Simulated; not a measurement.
Several settings converged on BiTe (Fm-3m, 2 atoms in the cell)

```
BiTe
1.0
    0.00000     3.23705     3.23705
    3.23705     0.00000     3.23705
    3.23705     3.23705     0.00000
Bi Te
1 1
Direct
  0.00000   0.00000   0.00000
  0.50000   0.50000   0.50000
```

Base method: LDA (PW92), default PAW files made with PBE (plane waves).

Base settings: basis.ecutwfc = 30.9 Ry; kpoints.mp_grid.grid = 9 9 9; hamiltonian.xc = lda; hamiltonian.pseudopotentials = {kind: paw} (the program's default PAW files); scf.occupations.method = fermi_dirac; scf.occupations.width = 0.0073 Ry.

The count of work is k-points × plane waves × bands × iterations; it is no time. 

**The width of Fermi-Dirac smearing**

In this ladder: kpoints.mp_grid.grid = 15 15 15.

Narrow widths need finer meshes than wide ones, so the last steps can hold mesh noise.

Only quantities that move along the ladder and can be compared are tabulated; pressure and forces are left out, as mesh noise rules them at narrow widths.

| scf.occupations.width | free energy less the last step's (meV/atom) | energy extrapolated to zero width less the last step's (meV/atom) |
|---|---|---|
| 0.0735 Ry | -978.08 | 16.87 |
| 0.0367 Ry | -247.81 | -15.57 |
| 0.022 Ry | -94.62 | -6.86 |
| 0.0147 Ry | -42.55 | -0.89 |
| 0.0073 Ry | -8.12 | 0.76 |
| 0.0037 Ry | 0.00 | 0.00 |

Widest scf.occupations.width that holds the energy extrapolated to zero width within 2 meV/atom of the last step, with all finer ones: 0.0147 Ry; the step before is off by 6.9 meV/atom.

Widest scf.occupations.width that holds the free energy within 5 meV/atom: not settled: the last two steps still differ by 8.1 meV/atom, over half the tolerance, so the ladder does not show it.

The extrapolation to zero width removes most of the smearing's effect on the energy.

**The width of Methfessel-Paxton smearing**

In this ladder: kpoints.mp_grid.grid = 15 15 15; scf.occupations.method = methfessel_paxton.

Narrow widths need finer meshes than wide ones, so the last steps can hold mesh noise.

Only quantities that move along the ladder and can be compared are tabulated; pressure and forces are left out, as mesh noise rules them at narrow widths.

| scf.occupations.width | free energy less the last step's (meV/atom) |
|---|---|
| 0.0735 Ry | -14.87 |
| 0.0367 Ry | 0.62 |
| 0.022 Ry | 1.77 |
| 0.0147 Ry | 1.15 |
| 0.0073 Ry | 0.36 |
| 0.0037 Ry | 0.00 |

Widest scf.occupations.width that holds the free energy within 5 meV/atom of the last step, with all finer ones: 0.0367 Ry; the step before is off by 15 meV/atom.

**The mesh under tetrahedron occupations**

In this ladder: scf.occupations.method = tetrahedron; scf.occupations.width = default.

Only quantities that move along the ladder and can be compared are tabulated.

| kpoints.mp_grid.grid | free energy less the last step's (meV/atom) | pressure (GPa) | count of work / last |
|---|---|---|---|
| 4 4 4 | -76.60 | -2.94 | 0.025 |
| 5 5 5 | -71.49 | -3.08 | 0.035 |
| 6 6 6 | -24.76 | -2.82 | 0.056 |
| 7 7 7 | -26.67 | -2.83 | 0.060 |
| 9 9 9 | -9.69 | -2.89 | 0.12 |
| 11 11 11 | -4.76 | -2.90 | 0.20 |
| 13 13 13 | -1.69 | -2.89 | 0.29 |
| 17 17 17 | 0.34 | -2.91 | 0.58 |
| 21 21 21 | 0.00 | -2.92 | 1.0 |

Coarsest kpoints.mp_grid.grid that holds the free energy within 1 meV/atom of the last step, with all finer ones: 17 17 17; the step before is off by 1.7 meV/atom.

Coarsest kpoints.mp_grid.grid that holds the pressure within 0.05 GPa of the last step, with all finer ones: 9 9 9, at 0.12 of the last step's count of work; the step before is off by 0.09 GPa.

On the base run: the starting cell comes from a database of computed structures (which also holds hypothetical and non-ambient phases and stackings), without a prior relaxation at this level. Its lattice was rescaled by up to half a per cent. The program's pressure includes its estimate of the finite-basis (Pulay) stress.

Left out of this page: 4 runs of the series outside the window shown, repeating another row's setting, or not comparable.

Keys are those of the program.
